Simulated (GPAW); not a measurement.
## Several settings converged on C (P3m1, 4 atoms in the cell)

```
CELL_PARAMETERS angstrom
      1.23369    -2.13681     0.00000
      1.23369     2.13681     0.00000
      0.00000     0.00000     6.73013
ATOMIC_POSITIONS crystal
  C  0.00000 0.00000 0.25743
  C  0.00000 0.00000 0.75000
  C  0.33333 0.66667 0.25000
  C  0.66667 0.33333 0.75000
```

Base method: PBEsol, LCAO dzp, GPAW PAW datasets PBEsol (made by gpaw-setup) (GPAW 25.7.0).

Base settings: mode = lcao; h = 0.18 Å; basis = dzp; xc = PBEsol; kpts = 7 7 3; mesh shift (steps) = 0 0 0; occupations.name = methfessel-paxton; occupations.width = 0.1 eV; occupations.order = 0; convergence.density = 1e-05 e/electron.

Core times come from one kind of shared machine, to one figure; runs under 30 s give none.

**The k-point mesh**

The second cell is the first with its lattice scaled by 0.98.

Only quantities that move along the ladder and can be compared are tabulated.

| kpts | free energy less the last step's (meV/atom) | energy of the compressed cell less the first (meV/atom) | largest difference of a force vector from the last step's (eV/Å) | core time / last (rough) |
|---|---|---|---|---|
| 3 3 1 | 247.54 | 36.80 | 0.058 | – |
| 5 5 2 | 9.57 | 27.89 | 0.006 | 0.07 |
| 7 7 2 | -5.16 | 27.29 | 0.007 | 0.1 |
| 7 7 3 | -5.02 | 27.32 | 0.006 | 0.1 |
| 9 9 3 | 4.40 | 27.66 | 0.010 | 0.2 |
| 11 11 4 | -0.33 | 27.47 | 0.000 | 0.4 |
| 14 14 5 | 0.00 | 27.49 | 0.000 | 1 |

Coarsest kpts that holds the energy of the compressed cell less the first within 1 meV/atom of the last step, with all finer ones: 5 5 2, at about 0.07 of the last step's time; the step before is off by 9.3 meV/atom.

Coarsest kpts that holds the forces within 0.02 eV/Å of the last step, with all finer ones: 5 5 2, at about 0.07 of the last step's time; the step before is off by 0.058 eV/Å.

Coarsest kpts that holds the free energy within 1 meV/atom of the last step, with all finer ones: 11 11 4, at about 0.4 of the last step's time; the step before is off by 4.4 meV/atom.

The energy difference between the two cells stays within 1 meV/atom of the last step's from 5 5 2 on, the total only from 11 11 4 on: much of the error is common to both cells and cancels.

Two neighbours can agree and both be off: 7 7 2 and 7 7 3 differ by 0.14 meV/atom in the free energy, yet lie about 5.0 meV/atom from the last step.

**The width of Gaussian smearing**

The mesh stays at the base's, so the ladder's end is converged at best in this setting alone.

The cell is graphite, whose bands meet at the Fermi level near K. The 7 7 3 mesh has no point on the line through K, so it samples the crystal as if it had a gap. That is why the energies hardly move from 0.5 eV down: the widths found here hold for this mesh only, not for graphite on a dense one.

Only quantities that move along the ladder and can be compared are tabulated; pressure and forces are left out.

| occupations.width | free energy less the last step's (meV/atom) | energy extrapolated to zero width less the last step's (meV/atom) | core time / last (rough) |
|---|---|---|---|
| 1 eV | -2.48 | 4.54 | 1.0 |
| 0.5 eV | -0.01 | 0.04 | 0.7 |
| 0.2 eV | 0.00 | 0.00 | 0.9 |
| 0.02 eV | 0.00 | 0.00 | 1 |

Widest occupations.width that holds the energy extrapolated to zero width within 2 meV/atom of the last step, with all finer ones: 0.5 eV; the step before is off by 4.5 meV/atom.

Widest occupations.width that holds the free energy within 0.5 meV/atom of the last step, with all finer ones: 0.5 eV; the step before is off by 2.5 meV/atom.

**The setting conv density**

Moved along: convergence.energy, convergence.eigenstates.

The mesh stays at the base's, so the ladder's end is converged at best in this setting alone.

Only quantities that move along the ladder and can be compared are tabulated.

| convergence.density | largest difference of a force vector from the last step's (eV/Å) | core time / last (rough) |
|---|---|---|
| 0.01 e/electron | 0.052 | 0.3 |
| 0.001 e/electron | 0.024 | 0.3 |
| 0.0001 e/electron | 0.006 | 0.4 |
| 1e-05 e/electron | 0.002 | 0.3 |
| 1e-06 e/electron | 0.000 | 0.7 |
| 1e-07 e/electron | 0.000 | 1 |

Coarsest convergence.density that holds the forces within 0.005 eV/Å of the last step, with all finer ones: 1e-05 e/electron, at about 0.3 of the last step's time; the step before is off by 0.006 eV/Å.

On the base run: the starting cell has typed, rounded lattice constants, without a prior relaxation at this level. Its lattice was rescaled by up to half a per cent. One atom was moved a little off its site on purpose. Values carry the incompleteness of an atom-centred basis.
